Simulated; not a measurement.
Input for hcp Zr (1 1 0) on monoclinic HfO2 (1 0 0) (film strained to the substrate, faces as cut):

Input:
```yaml
crystal:
  lattice:
    - [5.352455, 0.0, -0.12108527]
    - [0.0, 5.212009, -0.006394911]
    - [-2.31154564, 2.585224261, 21.234878127]
  atoms:
    - { symbol: O, position: [0.425551203, 0.823264322, 0.051172661] }
    - { symbol: O, position: [0.769557652, 0.209462092, 0.027496104] }
    - { symbol: O, position: [0.270502054, 0.360227871, 0.025995646] }
    - { symbol: O, position: [0.926989665, 0.720779949, 0.051544916] }
    - { symbol: Hf, position: [0.249131098, 0.530985906, 0.104586261] }
    - { symbol: Hf, position: [0.817071194, 0.397400333, 0.213764163] }
    - { symbol: Hf, position: [0.316902545, 0.977540261, 0.214027716] }
    - { symbol: Hf, position: [0.747890947, 0.955755441, 0.105389972] }
    - { symbol: O, position: [0.359660323, 0.721741964, 0.295537941] }
    - { symbol: O, position: [0.664796461, 0.087665892, 0.263732274] }
    - { symbol: O, position: [0.163393739, 0.237876651, 0.263467393] }
    - { symbol: O, position: [0.858194259, 0.574555913, 0.294946671] }
    - { symbol: O, position: [0.51630026, 0.219340521, 0.14858388] }
    - { symbol: O, position: [0.541470341, 0.696280307, 0.171383595] }
    - { symbol: O, position: [0.04154794, 0.722167496, 0.171537826] }
    - { symbol: O, position: [0.017326845, 0.222788061, 0.147893374] }
    - { symbol: Hf, position: [0.205671455, 0.41223152, 0.345744936] }
    - { symbol: Hf, position: [0.774022862, 0.28107593, 0.454731173] }
    - { symbol: Hf, position: [0.283570795, 0.85720457, 0.453582525] }
    - { symbol: Hf, position: [0.708261932, 0.834071695, 0.346039315] }
    - { symbol: O, position: [0.263812299, 0.627200238, 0.535017103] }
    - { symbol: O, position: [0.629891203, 0.956455345, 0.49824527] }
    - { symbol: O, position: [0.110733602, 0.102408766, 0.503922078] }
    - { symbol: O, position: [0.798460174, 0.424730109, 0.54021824] }
    - { symbol: O, position: [0.474093803, 0.115187127, 0.384846054] }
    - { symbol: O, position: [0.511184594, 0.58370995, 0.411729556] }
    - { symbol: O, position: [0.011163188, 0.59181142, 0.411421146] }
    - { symbol: O, position: [0.975584981, 0.093976224, 0.386696127] }
    - { symbol: Zr, position: [0.919153843, 0.781939745, 0.572199541] }
    - { symbol: Zr, position: [0.23987636, 0.273425742, 0.593251385] }
    - { symbol: Zr, position: [0.450072011, 0.738898677, 0.662439078] }
    - { symbol: Zr, position: [0.814794292, 0.244776823, 0.655275363] }
    - { symbol: Zr, position: [1.007099742, 0.701338813, 0.734034047] }
    - { symbol: Zr, position: [0.390756622, 0.197507274, 0.743879049] }
    - { symbol: Zr, position: [0.548253418, 0.654707877, 0.818955355] }
    - { symbol: Zr, position: [0.951304355, 0.15113603, 0.818638631] }
    - { symbol: Zr, position: [0.081160588, 0.601708176, 0.894323143] }
    - { symbol: Zr, position: [0.521237168, 0.112244683, 0.895346767] }
    - { symbol: Zr, position: [0.597317632, 0.56385152, 0.982603404] }
    - { symbol: Zr, position: [1.083229295, 0.052512155, 0.981915169] }
basis:
  ecutwfc: 420
  ecutrho_ratio: 4
  xc_grid: 2
kpoints:
  mp_grid: { grid: [5, 5, 1] }
hamiltonian:
  xc: pbe
  dispersion: none
  pseudopotentials: { kind: paw }
scf:
  n_extra_bands: 58
  occupations: { method: fermi_dirac, width: 0.05 }
output:
  forces: true
  stress: true
  eigenstates:
    kpoints:
      - [0, 0, 0]
      - [0.5, 0, 0]
      - [0, 0.5, 0]
      - [0.5, 0.5, 0]
    e_range: [-3.5, 3.5]
    localisation: true
relax:
  f_tol: 0.04
  max_steps: 70
  cell: { fix: [a, b, gamma], stress_tol: 0.3 }
```

Method: PBE (plane waves to 420 eV, PAW). No spin–orbit coupling; the runs are not spin-polarised. Its k-point mesh 5×5×1, Fermi–Dirac width 0.05 eV.

Q: Write the closing report of this run, without the band table and long remarks, to eight decimals at most.

A: 
```
SCF converged after 6 iterations
Free energy (F): -187376.170883 eV
Harris-Foulkes:  -187376.170883 eV  (|F-HF|=8.41e-9)
Internal energy: -187376.042892 eV  (E = F + TS)
E sigma→0 (E₀):  -187376.106887 eV
Entropy (-TS):   -0.127991 eV (-3.200 meV/atom)
Fermi energy:    16.064637 eV
--- Per-component energies (eV) ---
  E_band       = -1352.684134
  E_kinetic    = 10878.630528
  E_local      = -128939.131157  (includes V_loc(G=0)·N_el)
  E_nonlocal   = -8025.898561
  E_hartree    = 60658.718854
  E_xc         = -5819.270149
  E_vxc        = -6309.100304  (∫ρ·V_xc dr)
  E_paw        = -94025.276170  (= ΣΔE_a)
  E_vpaw       = 9725.335479  (= ΣTr[D̂ρ^β])
  E_aug_tail   = 0.049863  (compensation charges beyond the density's cutoff)
  E_ewald      = -22103.866099
  E_smearing   = -0.127991  (= −TS)
  E_closure    = 0.000000  (closes the sum)
  Σ components = -187376.170883   (vs F -187376.170883, Δ=0.00e0)
--- Forces (eV/Å), atoms counted from 1 ---
  atom   1  O     -0.00304904    -0.00293070     0.00215077
  atom   2  O     -0.00308821    -0.00018307     0.00595158
  atom   3  O      0.00405477     0.00381154     0.00713890
  atom   4  O     -0.00735967    -0.00087381    -0.01101617
  atom   5  Hf     0.00025926     0.00863293     0.00358822
  atom   6  Hf     0.00123982    -0.00145112     0.00357546
  atom   7  Hf     0.00617071     0.00270755     0.00359160
  atom   8  Hf    -0.00912014    -0.01004515     0.00003189
  atom   9  O      0.00264326     0.00911204    -0.00884462
  atom  10  O      0.00056343    -0.00787793     0.00745915
  atom  11  O     -0.00423068    -0.00363223     0.00176185
  atom  12  O     -0.00335635    -0.00114754    -0.00310262
  atom  13  O     -0.00402456     0.00102708    -0.00172915
  atom  14  O      0.00115229    -0.00422273     0.00004680
  atom  15  O      0.00108993     0.00093941     0.00237756
  atom  16  O     -0.00028245     0.00346358    -0.00108339
  atom  17  Hf    -0.00326651     0.00062434    -0.01067032
  atom  18  Hf     0.00246139    -0.01059434    -0.00732280
  atom  19  Hf     0.01199567     0.00261455    -0.00319713
  atom  20  Hf    -0.00815787     0.00280298    -0.00711409
  atom  21  O      0.00153839     0.00231684    -0.01357138
  atom  22  O     -0.00224820     0.00037780    -0.01179982
  atom  23  O     -0.00923274    -0.01134245     0.01063885
  atom  24  O     -0.00677147     0.00381270    -0.00621126
  atom  25  O      0.00689480     0.00578257    -0.00117776
  atom  26  O      0.00104421    -0.00245016     0.00431989
  atom  27  O      0.00156163    -0.00392456     0.01003979
  atom  28  O      0.00294766     0.00245752     0.00359969
  atom  29  Zr     0.00551908    -0.00317031     0.00356412
  atom  30  Zr     0.00314151    -0.00286096     0.01121026
  atom  31  Zr     0.00044397     0.00189815    -0.00252637
  atom  32  Zr    -0.00334886     0.00081817     0.00273393
  atom  33  Zr    -0.01141491     0.00673868     0.00600938
  atom  34  Zr     0.00814570     0.00320397    -0.00175135
  atom  35  Zr    -0.01591438    -0.00953238     0.01164402
  atom  36  Zr     0.00467879     0.00218946    -0.00908115
  atom  37  Zr     0.00858312    -0.00137910    -0.01730840
  atom  38  Zr    -0.00216671     0.00820796     0.00616191
  atom  39  Zr     0.01018624     0.00267691     0.00181279
  atom  40  Zr     0.01071700     0.00140194     0.00810792
  max |Σ_I F_I| component: 8.56e-6 eV/Å
--- Stress (GPa, compression-positive) ---
        1.202620      -0.086880      -0.076124
       -0.086880       2.209049      -0.019854
       -0.076124      -0.019854      -0.219692
  P = ⅓ Tr σ = 1.0640 GPa (10.640 kbar)
--- Relaxed structure (13 steps of the walk, 12 accepted, 1 SCFs on fresh bases) ---
  F+E_penalty+E_count = -187376.17088298 eV   max|allowed force component| = 1.731e-2 eV/Å   (the final SCF, on the basis selected at the relaxed cell)
  cell:  # Å, volume = 575.3040 Å³
    - [5.35149498, -0.00012001, -0.15791653]
    - [-0.00055157, 5.21194005, -0.02755602]
    - [-2.46972639, 2.49854624, 20.68603429]
  atoms:
    - { symbol: O, position: [0.38605454, 0.84283710, 0.04717536] }
    - { symbol: O, position: [0.72301842, 0.17350379, 0.00825236] }
    - { symbol: O, position: [0.22550971, 0.39839986, 0.00905602] }
    - { symbol: O, position: [0.89857213, 0.71408717, 0.04529276] }
    - { symbol: Hf, position: [0.23342760, 0.52849732, 0.10043225] }
    - { symbol: Hf, position: [0.79833124, 0.40237671, 0.21116073] }
    - { symbol: Hf, position: [0.29631982, 0.98049121, 0.21177483] }
    - { symbol: Hf, position: [0.72576477, 0.95722591, 0.10104307] }
    - { symbol: O, position: [0.34734920, 0.73166209, 0.29648722] }
    - { symbol: O, position: [0.65436918, 0.08909733, 0.26233603] }
    - { symbol: O, position: [0.15361387, 0.24848940, 0.26211341] }
    - { symbol: O, position: [0.84835976, 0.57246911, 0.29668671] }
    - { symbol: O, position: [0.48961387, 0.21935239, 0.14365355] }
    - { symbol: O, position: [0.52873872, 0.70044861, 0.16920083] }
    - { symbol: O, position: [0.02776280, 0.72331173, 0.16811317] }
    - { symbol: O, position: [-0.01059672, 0.22659020, 0.14150676] }
    - { symbol: Hf, position: [0.20349753, 0.41837338, 0.34769300] }
    - { symbol: Hf, position: [0.76818385, 0.29224975, 0.45839344] }
    - { symbol: Hf, position: [0.27586530, 0.86358632, 0.45778367] }
    - { symbol: Hf, position: [0.70546967, 0.84017691, 0.34705475] }
    - { symbol: O, position: [0.27890297, 0.64736627, 0.55066878] }
    - { symbol: O, position: [0.61584381, 0.97770672, 0.51164943] }
    - { symbol: O, position: [0.10343757, 0.10697106, 0.51346381] }
    - { symbol: O, position: [0.77650236, 0.42185490, 0.54982088] }
    - { symbol: O, position: [0.47271978, 0.12016035, 0.38964580] }
    - { symbol: O, position: [0.51222113, 0.60141043, 0.41514164] }
    - { symbol: O, position: [0.01233603, 0.59421465, 0.41727878] }
    - { symbol: O, position: [0.97372102, 0.09747875, 0.39066280] }
    - { symbol: Zr, position: [0.92262500, 0.77814774, 0.57475458] }
    - { symbol: Zr, position: [0.41255192, 0.26337684, 0.57213652] }
    - { symbol: Zr, position: [0.47350565, 0.72313184, 0.66578886] }
    - { symbol: Zr, position: [0.90572411, 0.23464293, 0.66347271] }
    - { symbol: Zr, position: [1.03597389, 0.68316676, 0.74142245] }
    - { symbol: Zr, position: [0.42912013, 0.18801476, 0.73406074] }
    - { symbol: Zr, position: [0.57331393, 0.63254192, 0.82454715] }
    - { symbol: Zr, position: [0.96660080, 0.13627613, 0.81747566] }
    - { symbol: Zr, position: [0.09624305, 0.58533044, 0.89542109] }
    - { symbol: Zr, position: [0.52841373, 0.09714273, 0.89287513] }
    - { symbol: Zr, position: [0.58914837, 0.55735506, 0.98661176] }
    - { symbol: Zr, position: [1.07886227, 0.04242682, 0.98400635] }
```

Cost: roughly 40 core-minutes.
